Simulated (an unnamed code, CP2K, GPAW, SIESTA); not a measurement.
SnO₂ (P4_2/mnm, 6 atoms in the cell) computed with different codes at matched settings

Band-structure calculation.

```
SnO2
1.0
    4.87775     0.00000     0.00000
    0.00000     4.87775     0.00000
    0.00000     0.00000     3.28352
Sn O
2 4
Direct
  0.50000   0.50000   0.50000
  0.00000   0.00000   0.00000
  0.19403   0.80597   0.50000
  0.80597   0.19403   0.50000
  0.69403   0.69403   0.00000
  0.30597   0.30597   0.00000
```

Shared settings, as the unnamed code writes them: kpoints.mp_grid.grid = 7 7 10; scf.occupations.method = fixed. Potentials and cutoffs stand in the table.

```json
[
 {"code": "CP2K", "model": "PBE, GPW, DZVP-MOLOPT-SR-GTH basis, GTH-PBE potentials (GTH_POTENTIALS)", "gap along the path (eV)": "0.11", "smallest direct gap (eV)": "0.11", "cutoff": "grid 450 Ry"},
 {"code": "SIESTA", "model": "GGA PBE, numerical atomic orbitals TZP, PseudoDojo PBE standard norm-conserving potentials (rewritten from UPF to PSML)", "gap along the path (eV)": "0.01", "smallest direct gap (eV)": "0.01", "cutoff": "grid 350 Ry"},
 {"code": "GPAW", "model": "PBE, GPAW PAW datasets PBE (gpaw-data 1.0.1)", "gap along the path (eV)": "0.32", "smallest direct gap (eV)": "0.32", "cutoff": "950 eV"},
 {"code": "unnamed code", "model": "PBE, PAW files", "gap along the path (eV)": "0.29", "smallest direct gap (eV)": "0.29", "cutoff": "420 eV"}
]
```

The spread over the programs that give each value: gap along the path within 0.31 eV; smallest direct gap within 0.31 eV.

CP2K and SIESTA use small atom-centred bases, whose incompleteness enters pressures, forces and empty levels differently from a plane-wave cutoff.

In the gap along the path, CP2K and SIESTA stand apart from the plane-wave programs. CP2K also differs in its Sn potential, which keeps the 4d electrons in the core (32 valence electrons in the cell, against 52 in the other programs), so its difference can't be put down to the basis alone.

The starting cell comes from a database of computed structures (which also holds hypothetical and non-ambient phases and stackings), without a prior relaxation at this level. Its lattice was rescaled by a random factor within 2.5 % of one.

Left out of this page: Quantum ESPRESSO (not drawn, or without a comparable value).

Keys are those of the unnamed code.
